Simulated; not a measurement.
Take CaF2 in the fluorite structure (space group Fm-3m, No. 225; a = 5.511 Å) as the base.

(Cell as relaxed with PBE.)

Levels (PAW): PBE (420 eV, without spin-orbit coupling); PBEsol (420 eV, no spin-orbit coupling).

Each level relaxes its own structure.

| quantity | PBE | PBEsol |
|---|---|---|
| volume per atom | 13.95 Å³ | ___ |
| lattice parameter a | 5.511 Å | ___ |

Q: Predict the PBEsol column.

A: 
- volume per atom, PBEsol: 13.27 Å³
- lattice parameter a, PBEsol: 5.421 Å

PBE's volume per atom lies 0.68 Å³ above PBEsol's (5.1 %); PBE's lattice parameter a lies 0.090 Å above PBEsol's (1.7 %). Neither level is exact; PBEsol is the comparison here, not a measurement.

No phonon test of stability was made.
